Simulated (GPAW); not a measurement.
# A self-consistent single point of P (Cm, 4 atoms in the cell) with GPAW

Method: PBE, GPAW PAW datasets PBE (gpaw-data 1.0.1) (plane waves; GPAW).

This input was run:

```python
from ase import Atoms
from ase.units import GPa
from gpaw import GPAW, PW, FermiDirac

atoms = Atoms(['P', 'P', 'P', 'P'],
              cell=[[1.646725, -5.213800, 0.000000],
                    [1.646725, 5.213800, 0.000000],
                    [0.000000, 0.000000, 4.358100]],
              positions=[[1.646725, 4.153313, 4.056838],
                         [1.646725, 1.060487, 1.827787],
                         [1.646725, -1.060487, 2.530313],
                         [1.646725, -4.153313, 0.351263]],
              pbc=True)

calc = GPAW(mode=PW(550),
            xc='PBE',
            kpts={'size': (4, 4, 3), 'gamma': True},
            occupations=FermiDirac(0.05),
            nbands=-8,
            convergence={'density': 1e-05, 'bands': -6},
            symmetry={'symmorphic': False, 'tolerance': 0.0005},
            maxiter=150,
            txt='-')

atoms.calc = calc

energy = atoms.get_potential_energy()
print('Energy (eV):', round(energy, 6))
forces = atoms.get_forces()
print('Forces (eV/Ang):')
print(forces.round(5))
stress = atoms.get_stress()
print('Stress (GPa, Voigt):', (stress / GPa).round(4))
```

Output, abridged:

```
Input parameters:
  convergence: {bands: -6,
                density: 1e-05}
  kpts: {gamma: True,
         size: (4, 4, 3)}
  maxiter: 150
  mode: {ecut: 550.0,
         name: pw}
  nbands: -8
  occupations: {fixmagmom: False,
                name: fermi-dirac,
                width: 0.05}
  symmetry: {symmorphic: False,
             tolerance: 0.0005}
  xc: PBE

species:
  P:
    name: Phosphorus
    Z: 15.0
    valence: 5
    core: 10
    charge: 0.0
    file: P.PBE.gz

    # Using partial waves for P as LCAO basis

Reference energy: -37211.654635  # eV

Spin-paired calculation

Convergence criteria:
 Maximum [total energy] change in last 3 cyles: 0.0005 eV / valence electron
 Maximum integral of absolute [dens]ity change: 1e-05 electrons / valence electron
 Maximum integral of absolute [eigenst]ate change: 4e-08 eV^2 / valence electron
 Maximum number of scf [iter]ations: 150

Symmetries present (total): 2
Symmetries with fractional translations: 0
48 k-points: 4 x 4 x 3 Monkhorst-Pack grid + [1/8,1/8,0.000000]
17 k-points in the irreducible part of the Brillouin zone
       k-points in crystal coordinates                weights
   0:     0.00000000    0.00000000    0.00000000          1/48
   1:     0.00000000    0.00000000    0.33333333          2/48
   2:     0.25000000   -0.25000000   -0.33333333          2/48
   [... 7 lines left out ...]
          ...
  16:     0.50000000    0.50000000    0.33333333          2/48

Wave functions: Plane wave expansion
  Cutoff energy: 550.000 eV
  Number of coefficients (min, max): 2174, 2219
  Pulay-stress correction: 0.000000 eV/Ang^3 (de/decut=0.000000)

Occupation numbers: Fermi-Dirac:
  width: 0.0500  # eV

Eigensolver

Densities:
  Coarse grid: 30*30*24 grid
  Fine grid: 60*60*48 grid
  Total Charge: 0.000000

Density mixing:
  Method: separate
  Backend: pulay
  Linear mixing parameter: 0.05
  old densities: 5
  Damping of long wavelength oscillations: 50

Hamiltonian:
  XC and Coulomb potentials evaluated on a 60*60*48 grid
  External potential:
    NoExternalPotential

XC parameters: PBE with 2 nearest neighbor stencil

Number of atoms: 4
Number of atomic orbitals: 16
Number of bands in calculation: 18
Number of valence electrons: 20
Bands to converge: 12

Density initialized from atomic densities
  16 bands from LCAO basis set
  2 bands from random numbers

Atomic positions and initial magnetic moments

Positions:
   0 P      1.646725    4.153313    4.056838    ( 0.0000,  0.0000,  0.0000)
   1 P      1.646725    1.060487    1.827787    ( 0.0000,  0.0000,  0.0000)
   2 P      1.646725   -1.060487    2.530313    ( 0.0000,  0.0000,  0.0000)
   3 P      1.646725   -4.153313    0.351263    ( 0.0000,  0.0000,  0.0000)

Unit cell:
           periodic     x           y           z      points  spacing
  1. axis:    yes    1.646725   -5.213800    0.000000    30     0.1047
  2. axis:    yes    1.646725    5.213800    0.000000    30     0.1047
  3. axis:    yes    0.000000    0.000000    4.358100    24     0.1816

  Lengths:   5.467670   5.467670   4.358100
  Angles:   90.000000  90.000000 144.943630

Effective grid spacing dv^(1/3) = 0.1513

     iter     time        total  log10-change:
                         energy   eigst   dens
iter:   1 --:--:--   -21.183896   +0.49
iter:   2 --:--:--   -21.241083   -0.93  -1.00
iter:   3 --:--:--   -21.178722   -1.90  -1.02
iter:   4 --:--:--   -21.158566   -2.20  -1.20
iter:   5 --:--:--   -21.151063   -3.27  -1.89
iter:   6 --:--:--   -21.150923c  -4.12  -2.36
iter:   7 --:--:--   -21.150624c  -4.03  -2.55
iter:   8 --:--:--   -21.150866c  -4.07  -2.65
iter:   9 --:--:--   -21.150389c  -4.93  -2.57
iter:  10 --:--:--   -21.150332c  -5.13  -3.04
iter:  11 --:--:--   -21.150333c  -6.63  -3.70
iter:  12 --:--:--   -21.150333c  -7.04  -3.70
iter:  13 --:--:--   -21.150340c  -6.08  -3.76
iter:  14 --:--:--   -21.150335c  -6.30  -3.54
iter:  15 --:--:--   -21.150334c  -7.95c -4.04
iter:  16 --:--:--   -21.150333c  -7.32  -4.09
iter:  17 --:--:--   -21.150333c  -8.55c -4.28
iter:  18 --:--:--   -21.150334c  -7.94c -4.35
iter:  19 --:--:--   -21.150333c  -8.14c -4.36
iter:  20 --:--:--   -21.150333c  -9.29c -4.63
iter:  21 --:--:--   -21.150333c  -8.79c -4.67
iter:  22 --:--:--   -21.150333c  -9.07c -4.94
iter:  23 --:--:--   -21.150333c -10.78c -5.38c

Converged after 23 iterations.

Dipole moment: (-0.000000, -0.008391, -0.061083) |e|*Ang

Energy contributions relative to reference atoms: (reference = -37211.654635)

Kinetic:        +26.077708
Potential:      -24.181125
External:        +0.000000
XC:             -22.948884
Entropy (-ST):   -0.001337
Local:           -0.097363
SIC:             +0.000000
--------------------------
Free energy:    -21.151002
Extrapolated:   -21.150333

Showing only first 2 kpts
 Kpt  Band  Eigenvalues  Occupancy
  0     8      4.42706    2.00000
  0     9      5.39732    2.00000
  0    10      7.65526    0.00000
  0    11      8.03168    0.00000

  1     8      4.19884    2.00000
  1     9      6.17553    2.00000
  1    10      8.07598    0.00000
  1    11      8.48079    0.00000

Fermi level: 6.89538

Gap: 0.337 eV
Transition (v -> c):
  (s=0, k=15, n=9, [0.50, 0.50, 0.00]) -> (s=0, k=15, n=10, [0.50, 0.50, 0.00])
No difference between direct/indirect transitions
Energy (eV): -21.150333

Forces in eV/Ang:
  0 P     0.00000   -0.31528   -0.51199
  1 P     0.00000    0.32662    0.21071
  2 P     0.00000   -0.32411    0.38151
  3 P     0.00000    0.31273   -0.08024

Stress tensor:
    -0.027440     0.000000     0.000000
     0.000000    -0.029526    -0.003576
     0.000000    -0.003576    -0.006250
Stress (GPa, Voigt): [-4.3964 -4.7306 -1.0013 -0.5729  0.      0.    ]
```

The run converged in 23 iterations. GPAW prints stress with tension positive.

The starting cell has typed, rounded lattice constants, without a prior relaxation at this level. Its lattice was rescaled by up to half a per cent. One atom was moved a little off its site on purpose. With a pressure of about 3 GPa the cell is away from its equilibrium volume at this level.

Cost on one core of a shared machine: roughly 30 s.
